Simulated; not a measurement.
## TaAs under a change: pressure 2.1 GPa

Consider TaAs (space group I4_1md, No. 109; a = 3.442 Å, c = 11.712 Å).

Modification: cell and atoms relaxed at a pressure of 2.1 GPa.

Level of theory: r2SCAN, no spin-orbit coupling. k-mesh 19×19×19 (Γ-centred); smearing 0.05 eV (Fermi–Dirac).

```tsv
quantity	base	changed	shift
volume per atom	17.34 Å³	17.15 Å³	-0.19 Å³
density	12.25 g/cm³	12.38 g/cm³	+0.136 g/cm³
lattice parameter a	3.442 Å	3.431 Å	-0.0105 Å
c/a ratio	3.403	3.396	-0.0064
shortest interatomic distance	2.609 Å	2.600 Å	-0.0096 Å
enthalpy H = E + PV relative to the base's energy	–	+0.23 eV/atom	–
band gap	zero	zero	–
```

Final structure:

```yaml
crystal:
  lattice:
    - [-1.71570, 1.71570, 5.82736]
    - [1.71570, -1.71570, 5.82736]
    - [1.71570, 1.71570, -5.82736]
  atoms:
    - { symbol: Ta, position: [0.99922, 0.99922, 0.00000] }
    - { symbol: Ta, position: [0.74922, 0.24922, 0.50000] }
    - { symbol: As, position: [0.41678, 0.41678, 0.00000] }
    - { symbol: As, position: [0.16678, 0.66678, 0.50000] }
```

Spin-orbit coupling, missing from the scalar runs, can matter with Ta. Load acts through the strain it causes; cell and atoms are relaxed under it. Stability against distortions was not tested. The final runs are not spin-polarised. The zero gap is a property of the material: TaAs is a semimetal, and with spin-orbit coupling a Weyl semimetal.
